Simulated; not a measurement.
## Work function of Zn(0001) slab by several functionals

All runs by the program (plane waves, PAW, no spin-orbit coupling): 8 layers on the in-plane lattice of PBE, ions relaxed at each level. Costs cover the whole relaxation, which took 9 steps with LDA, 2 with PBE, 8 with PBEsol and 4 with r2SCAN, so they don't show the cost of one step.

```json
[
 {"level": "LDA", "work function (eV)": "(withheld)", "rough cost against PBE (one kind of shared host)": "about 2 times"},
 {"level": "PBE", "work function (eV)": "4.07", "rough cost against PBE (one kind of shared host)": "1"},
 {"level": "PBEsol", "work function (eV)": "(withheld)", "rough cost against PBE (one kind of shared host)": "about 2 times"},
 {"level": "r2SCAN", "work function (eV)": "4.23", "rough cost against PBE (one kind of shared host)": "about 3 times"}
]
```

**Question.** Fill in the missing entries.

**Answer.** 
- LDA, work function (eV): 4.48
- PBEsol, work function (eV): 4.26

**Question.** Which level lies nearest to measurement, and on which side does PBE miss?

**Answer.** Measured (a polycrystalline sample, not this face): 4.33 eV (measured; Richard Tran, Xiang-Guo Li, Joseph H. Montoya et al., Surface Science (2019), arXiv:1902.07811). Misses: LDA +0.15, PBE -0.26, PBEsol -0.07, r2SCAN -0.10 eV. Nearest is PBEsol, though measured values of one face scatter by 0.1 eV or more.

The program is an electronic-structure code.
